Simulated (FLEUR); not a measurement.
# The density cutoff Gmax converged on BN (R3m, 2 atoms in the cell)

```
CELL_PARAMETERS angstrom
      0.00000     1.79846     1.79846
      1.79846     0.00000     1.79846
      1.79846     1.79846     0.00000
ATOMIC_POSITIONS crystal
  B  0.00803 0.00803 0.00803
  N  0.25000 0.25000 0.25000
```

Base method: PBE, all-electron FLAPW (FLEUR), scalar-relativistic valence in FLEUR.

Base settings: Kmax = 4.5 1/bohr; GmaxXC = 13.5 1/bohr; xcFunctional = pbe; jspins = 1; l_soc = F; mode = hist; fermiSmearingEnergy = 0.00073499 Htr; mesh (inpgen div1-3) = 4 4 4; inpgen gamma flag = true; Gmax = 13.5 1/bohr.

**The density cutoff**

Moved along: GmaxXC.

The second cell is the first with its lattice scaled by 0.98.

The mesh stays at the base's, so the ladder's end is converged at best in this setting alone.

Only quantities that move along the ladder and can be compared are tabulated.

| Gmax | free energy less the last step's (meV/atom) | energy of the compressed cell less the first (meV/atom) |
|---|---|---|
| 9 1/bohr | 4.83 | 52.55 |
| 10.1 1/bohr | 8.18 | 51.20 |
| 11 1/bohr | 0.86 | 52.27 |
| 12.7 1/bohr | -1.31 | 51.87 |
| 13.5 1/bohr | -0.01 | 51.79 |
| 14.2 1/bohr | 0.50 | 51.73 |
| 15.6 1/bohr | 0.00 | 51.76 |
| 18 1/bohr | 0.00 | 51.76 |

Coarsest Gmax that holds the energy of the compressed cell less the first within 0.2 meV/atom of the last step, with all finer ones: 12.7 1/bohr; the step before is off by 0.51 meV/atom.

Coarsest Gmax that holds the free energy within 2 meV/atom of the last step, with all finer ones: 11 1/bohr; the step before is off by 8.2 meV/atom.

The energy difference between the two cells stays within 1 meV/atom of the last step's from 9 1/bohr on, the total only from 13.5 1/bohr on: much of the error is common to both cells and cancels.

**The same density cutoff on a second ladder**

Moved along: GmaxXC.

The mesh stays at the base's, so the ladder's end is converged at best in this setting alone.

Only quantities that move along the ladder and can be compared are tabulated.

| Gmax | free energy less the last step's (meV/atom) |
|---|---|
| 9.9 1/bohr | 8.40 |
| 11.2 1/bohr | 0.47 |
| 13.5 1/bohr | 0.00 |
| 15.8 1/bohr | -0.01 |
| 20.2 1/bohr | 0.01 |
| 22.5 1/bohr | 0.00 |

Coarsest Gmax that holds the free energy within 5 meV/atom of the last step, with all finer ones: 11.2 1/bohr; the step before is off by 8.4 meV/atom.

On the base run: the starting cell has typed, rounded lattice constants, without a prior relaxation at this level. Its lattice was rescaled by up to half a per cent. One atom was moved a little off its site on purpose. Values depend on the basis (sphere radii, cutoffs, local orbitals), which need not be converged. A gap is left out here, as mesh or smearing make it unsure.
